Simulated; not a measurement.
Response to strain in KBr

The reference is KBr in the rock salt structure (space group Fm-3m, No. 225; a = 6.705 Å). Axes: x, y, z lie along the cube axes.

Strains are applied to the cell and any free atomic positions relax.

Method: PBE/PAW, no spin-orbit coupling.

Notes on the quantities. pressure: mean of the normal stresses, compression positive.

```tsv
case	band gap	volume per atom	electron mass	pressure
base	4.31 eV	37.69 Å³	0.39 mₑ (at Γ)	0.00 GPa
uniaxial strain ε_zz = −3.00 %	4.38 eV	36.56 Å³	0.40 mₑ along z, 0.38 mₑ across (at Γ)	0.48 GPa
uniaxial strain ε_zz = −2.50 %	4.37 eV	36.75 Å³	–	0.39 GPa
uniaxial strain ε_zz = −2.00 %	4.36 eV	36.93 Å³	0.39 mₑ (at Γ)	?
uniaxial strain ε_zz = −1.00 %	4.33 eV	37.31 Å³	0.39 mₑ (at Γ)	0.14 GPa
uniaxial strain ε_zz = −0.50 %	?	37.50 Å³	0.39 mₑ (at Γ)	0.07 GPa
uniaxial strain ε_zz = +0.50 %	4.30 eV	37.88 Å³	0.39 mₑ (at Γ)	-0.07 GPa
uniaxial strain ε_zz = +1.00 %	4.28 eV	38.06 Å³	0.39 mₑ (at Γ)	-0.13 GPa
uniaxial strain ε_zz = +2.00 %	?	38.44 Å³	0.39 mₑ (at Γ)	-0.24 GPa
uniaxial strain ε_zz = +3.00 %	4.24 eV	38.82 Å³	–	-0.34 GPa
```

Question: Complete the table.

Answer: 
- uniaxial strain ε_zz = −2.00 %, pressure: 0.30 GPa
- uniaxial strain ε_zz = −0.50 %, band gap: 4.32 eV
- uniaxial strain ε_zz = +2.00 %, band gap: 4.26 eV

Effective masses come from finite differences of ±0.01 Å⁻¹. No phonon test of stability was made.
